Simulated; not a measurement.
Lattice thermal conductivity of zinc blende ZnTe

Method: a three-phonon Boltzmann calculation with natural isotopes; r2SCAN; third-order constants from a 54-atom supercell out to 5.6 Å, harmonic mesh 6×6×6, k mesh 6×6×6, scattering mesh 15×15×15. Dynamical quadrupoles are not included in the interpolation of the phonons between the solved wave vectors. Spin-orbit coupling is not included. Unless called populations, κ holds the coherence term between modes besides the Boltzmann populations.

```tsv
T (K)	κ (W/m/K)	κ, relaxation time	coherences (mean)
100	71	70	0.11
150	45	44	0.11
200	33	32	0.097
250	26	26	0.089
300	22	21	0.082
400	17	16	0.074
500	13	13	0.069
600	11	11	0.067
800	8.5	8.2	0.066
1000	6.8	6.6	0.067
```

| Property | Result |
|---|---|
| highest phonon frequency | 6.1 THz |
| exponent n of κ ∝ T⁻ⁿ above 300 K | 0.97 |

Computed at 300 K against measurement: lattice thermal conductivity 22.0 computed, 18 measured W/(m K) (+22 %; Cormac Toher, Corey Oses, Jose J. Plata et al., Physical Review Materials (2017), arXiv:1611.05714).  

Four-phonon, boundary and defect scattering are left out; adding them would lower the computed value.

Whether this phase is the stable one at each condition was not tested.

The PAW data sets were generated under PBE and serve the other functionals too.
